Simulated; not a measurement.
Start of a relaxation of a free linear chain of Ti atoms:

```yaml
crystal:
  lattice:
    - [11.00000, 0.00000, 0.00000]
    - [0.00000, 11.00000, 0.00000]
    - [0.00000, 0.00000, 4.60000]
  atoms:
    - { symbol: Ti, position: [0.50000, 0.50000, 0.00000], spin: 1.0 }
    - { symbol: Ti, position: [0.50000, 0.50000, 0.50000], spin: 1.0 }
```

Calculation: PBE (plane waves to 420 eV, PAW). Mesh 1×1×66. Collinear spin, started with parallel moments. It repeats along c; a and b span vacuum. A hypothetical model. No Hubbard term is applied. Fermi–Dirac width 0.02 eV. The period is free. Symmetry keeps the chain straight and evenly spaced, so pairing or buckling of the atoms isn't tested.

What does it relax into, and how much energy is released?

The free energy falls by 0.026 eV a period.

```yaml
crystal:
  lattice:
    - [11.00000, 0.00000, 0.00000]
    - [0.00000, 11.00000, 0.00000]
    - [0.00000, 0.00000, 4.46010]
  atoms:
    - { symbol: Ti, position: [0.50000, 0.50000, 0.00000] }
    - { symbol: Ti, position: [0.50000, 0.50000, 0.50000] }
```
